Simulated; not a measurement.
## TiNi, element substitutions

Base system: TiNi in the CsCl type structure (space group Pm-3m, No. 221; a = 2.971 Å; non-magnetic; a cell from a computed database, its experimental status unchecked).

Each row replaces one element on all its sites; cell and atoms are relaxed.

Calculations: PBEsol (plane waves to 420 eV, PAW, no spin-orbit coupling).

```tsv
case	density	shortest interatomic distance
base	6.75 g/cm³	2.573 Å
Ni → Pb	10.38 g/cm³	2.982 Å
Ni → H	4.48 g/cm³	2.274 Å
Ni → Be	3.85 g/cm³	2.517 Å
```

No phonon test of stability was made. As relaxed here, TiPb and TiH are hypothetical phases, not in the database extracts checked. For TiBe in this form, whether it has been made was not checked. Seeded moments were not kept for the base. The final runs are not spin-polarised. An odd electron count without spin: TiH. TiPb has a high density of states at the Fermi level and may be magnetic at this level.

The program is a first-principles code.
